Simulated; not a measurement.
KBr: response to strain

The parent structure is KBr in the rock salt structure (space group Fm-3m, No. 225).

```yaml
crystal:
  lattice:
    - [0.00000, 3.30411, 3.30411]
    - [3.30411, 0.00000, 3.30411]
    - [3.30411, 3.30411, 0.00000]
  atoms:
    - { symbol: Br, position: [0.00000, 0.00000, 0.00000] }
    - { symbol: K, position: [0.50000, 0.50000, 0.50000] }
```

Cartesian axes are those of the cell as printed.

Strains are applied to the cell and any free atomic positions relax; under biaxial strain the out-of-plane vector relaxes too; under stress the whole cell relaxes.

Calculations: plane-wave PAW DFT at the r2SCAN level (unnamed code 500 eV), spin-orbit coupling left out.

Notes on the quantities. pressure: mean of the normal stresses, compression positive.

```json
[
 {"variant": "base", "electron mass": "0.39 mₑ (at Γ)", "pressure": "0.01 GPa", "band gap": "5.07 eV"},
 {"variant": "biaxial strain −0.92 %, plane normal [001], relaxed out of plane", "electron mass": "0.38 mₑ (at Γ)", "pressure": "0.28 GPa", "band gap": "5.11 eV"},
 {"variant": "biaxial strain +1.40 %, plane normal [001], relaxed out of plane", "electron mass": "0.39 mₑ (at Γ)", "pressure": "-0.35 GPa", "band gap": "4.99 eV"},
 {"variant": "biaxial strain −1.34 %, plane normal [110], relaxed out of plane", "electron mass": "0.38 mₑ (at Γ)", "pressure": "0.28 GPa", "band gap": "5.09 eV"},
 {"variant": "biaxial strain −1.16 %, plane normal [110], relaxed out of plane", "electron mass": "0.38 mₑ (at Γ)", "pressure": "0.24 GPa", "band gap": "5.08 eV"},
 {"variant": "isotropic strain −3.17 %", "electron mass": "0.37 mₑ (at Γ)", "pressure": "1.96 GPa", "band gap": "5.36 eV"},
 {"variant": "uniaxial strain ε_yy = −2.07 %", "electron mass": "0.40 mₑ along y, 0.38 mₑ across (at Γ)", "pressure": "0.38 GPa", "band gap": "5.12 eV"},
 {"variant": "uniaxial stress, 3 GPa compression along x", "electron mass": "0.43 mₑ along x, 0.36 mₑ across (at Γ)", "pressure": "–", "band gap": "5.14 eV"},
 {"variant": "tensor shear ε_xy = +2.42 %", "electron mass": "0.39 mₑ (at Γ)", "pressure": "0.00 GPa", "band gap": "5.00 eV"},
 {"variant": "uniaxial stress, 1 GPa tension along z", "electron mass": "0.37 mₑ along z, 0.40 mₑ across (at Γ)", "pressure": "–", "band gap": "4.98 eV"}
]
```

Effective masses come from finite differences of ±0.01 Å⁻¹. Stability under load was not tested beyond the relaxation.
